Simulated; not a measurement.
Related cells compared by their band gap.

Cell A: ZnSe (zinc blende, F-43m), 2 atoms in the cell, k-point mesh 10×10×10 on the run's own vectors.
```yaml
crystal:
  lattice:
    - [0.00000, 2.86590, 2.86590]
    - [2.86590, 0.00000, 2.86590]
    - [2.86590, 2.86590, 0.00000]
  atoms:
    - { symbol: Zn, position: [0.00000, 0.00000, 0.00000] }
    - { symbol: Se, position: [0.75000, 0.75000, 0.75000] }
```

Cell B: ZnTe (zinc blende, F-43m), 2 atoms in the cell, k-point mesh 10×10×10 on the run's own vectors.
```
CELL_PARAMETERS angstrom
      0.00000     3.09011     3.09011
      3.09011     0.00000     3.09011
      3.09011     3.09011     0.00000
ATOMIC_POSITIONS crystal
  Zn 0.00000 0.00000 0.00000
  Te 0.25000 0.25000 0.25000
```

Cell C: CdTe (zinc blende, F-43m), 2 atoms in the cell, k-point mesh 10×10×10 on the run's own vectors.
```xyz
2
Lattice="0.0000 3.3099 3.3099 3.3099 0.0000 3.3099 3.3099 3.3099 0.0000" Properties=species:S:1:pos:R:3 pbc="T T T"
Cd     0.0000     0.0000     0.0000
Te     1.6549     1.6549     1.6549
```

All numbers come from an electronic-structure code, plane waves with PAW, its PAW set soft_1, cutoff 420 eV, 500 eV for r2SCAN. The structures are at rest with PBE; other levels are single points on them. HSE06 runs on coarser k-point meshes, which give the PBE gaps of the finer ones within 0.03 eV. Neutral cells; Fermi-Dirac smearing of at most 0.05 eV in the solids, energies taken to zero width. The lattices are those relaxed with PBE, so at other levels the solids can be strained, which adds to the spread. Spin-orbit coupling is left out. A dispersion term ran beside these levels; it doesn't touch the electrons. Gaps are highest filled to lowest empty Kohn-Sham level on the run's k-point mesh, states of defects and surfaces included; edges off the mesh make the true gap smaller, and under 0.08 eV counts as none; a gap is called direct where the least direct separation is within 0.02 eV of it (HSE06 gaps are left unmarked, which doesn't mean that they are indirect).

Task: What does r2SCAN give for the band gap of each cell (eV)?

Result: 
```tsv
system	r2SCAN
A	1.72 (direct)
B	1.63 (direct)
C	1.07 (direct)
```

With r2SCAN the value is lowest for C and highest for A.

Task: Does the picture change with the functional?

Result: 
```
cell            PBE  HSE06
----  -------------  -----
A     1.15 (direct)   2.26
B     1.07 (direct)   2.07
C     0.58 (direct)   1.42
```

With PBE the value is lowest for C and highest for A. With HSE06 the value is lowest for C and highest for A.
